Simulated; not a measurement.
# A computed series for AlN: thickness series

The reference is AlN in the zinc blende structure (space group F-43m, No. 216; a = 4.370 Å). Axes: x, y, z lie along the cube axes.

Free-standing slabs (2 atom(s) a layer) normal to [110] with 15 Å of vacuum; in-plane cell held at bulk.

All numbers come from r2SCAN, spin-orbit coupling left out.

Notes on the quantities. layer's space group: with vacuum; excess energy per area of both faces: slab less bulk energy over the cell's area: twice a surface energy.

| change | thickness between the outermost nuclei | layer's space group | excess energy per area of both faces | gap character | band gap |
|---|---|---|---|---|---|
| base | – | – | – | – | 3.94 eV |
| 1 layer | – | Pmm2 (No. 25) | – | indirect, U → Γ | ? |
| 2 layers | 1.43 Å | Pmn2_1 (No. 31) | 4.05 J/m² | indirect, k = (0.182, 3/8, 0) in the run's primitive reciprocal basis → Γ | 3.38 eV |
| 3 layers | 3.07 Å | Pmm2 (No. 25) | 5.22 J/m² | indirect, X → Γ | 2.08 eV |
| 4 layers | 4.59 Å | Pmn2_1 (No. 31) | 4.99 J/m² | indirect, k = (0.364, -1/2, 0) in the run's primitive reciprocal basis → Γ | 3.01 eV |
| 5 layers | 6.14 Å | Pmm2 (No. 25) | 5.05 J/m² | indirect, U → Γ | 2.84 eV |
| 6 layers | 7.68 Å | Pmn2_1 (No. 31) | 5.04 J/m² | indirect, U → Γ | 3.15 eV |
| 7 layers | 9.23 Å | Pmm2 (No. 25) | 5.04 J/m² | indirect, U → Γ | 3.11 eV |

Question: Estimate the withheld band gap from the trend.

Answer: 
- 1 layer, band gap: 1.63 eV

The excess energy carries the mismatch between the slab's and the bulk's meshes. No phonon test of stability was made. This is not the structure that AlN has at room temperature and ambient pressure. k-point labels follow each cell's own Brillouin zone.
